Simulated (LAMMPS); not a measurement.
Surface tension of the liquid across the composition of Ni (fcc) with a share x of Ni sites Al; each row has its own temperature.

All values are model results, not measurements: classical MD, pair style eam/alloy, file NiAlH_jea.eam.alloy (LAMMPS).

```
x     surface tension  T (K)
----  ---------------  -----
0.1   1.64 ± 0.03 N/m   1980
0.25  1.46 ± 0.03 N/m   1830
0.5   1.02 ± 0.02 N/m   1600
0.75  0.93 ± 0.02 N/m   1360
0.9   1.00 ± 0.01 N/m   1210
```

Errors shown are sampling errors alone. The row at x = 0.5 is for a supercooled liquid: real NiAl melts well above 1600 K.
